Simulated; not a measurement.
## By hand: energy of one form of SiO2 over another

This concerns the energy of one form of SiO2 over another. The value is E(A) − E(B), in meV per atom.

A: SiO2 (Pbcn, the dense high-pressure form seifertite), 12 atoms in the cell.
```
O2Si
1.0
   -4.11468     0.00000     0.00000
    0.00000     0.00000    -4.52620
    0.00000    -5.08160     0.00000
Si O
4 8
Cartesian
 -2.05734  -3.31279  -1.13155
 -2.05734  -1.76880  -3.39465
  0.00000  -4.30960  -3.39465
  0.00000  -0.77199  -1.13155
 -3.00750  -1.94316  -1.90152
 -1.10718  -3.13844  -2.62468
 -3.16452  -0.59764  -4.16462
 -0.95016  -4.48396  -0.36158
 -0.95016  -0.59764  -2.62468
 -3.16452  -4.48396  -1.90152
 -1.10718  -1.94316  -0.36158
 -3.00750  -3.13844  -4.16462
```

B: SiO2 (quartz, P3₁21), 9 atoms in the cell. Conventional cell: a = 5.0203 Å, b = 5.0203 Å, c = 5.5096 Å, α = 90.00°, β = 90.00°, γ = 120.00°.

Setting: static, neutral cells (PAW) whose structures rest at the PBE level. The program runs with its default PAW set. Other levels take these structures. The lattices are those relaxed with PBE, so at other levels the solids can be strained, which adds to the spread. The r2SCAN runs carried a D4 dispersion term, which is taken off here; the RPBE runs had none. No phonons were computed, so the higher form may be unstable once its symmetry is let go.

Total energies of the cells in eV, at zero smearing width. They compare only within one column; the weights balance every element.

```tsv
cell	atoms	weight	r2SCAN	RPBE
A: SiO2 (Pbcn)	12	+1	-7117.89151	-7118.65126
B: SiO2 (quartz)	9	−4/3	-5340.22101	-5342.04269
```

r2SCAN: (-7117.89151) − 4/3 × (-5340.22101) = 2.403 eV; dividing by 12 atoms gives 200 meV/atom.

RPBE: (-7118.65126) − 4/3 × (-5342.04269) = 4.072 eV; dividing by 12 atoms gives 339 meV/atom.

What follows from the r2SCAN value: Against the thermal energy at 300 K, k_BT = 25.9 meV, the difference of 200.3 meV per atom is 7.7 k_BT. To turn the order at 1000 K, where k_BT = 86.2 meV, the higher one would need 2.3 k_B per atom more entropy.
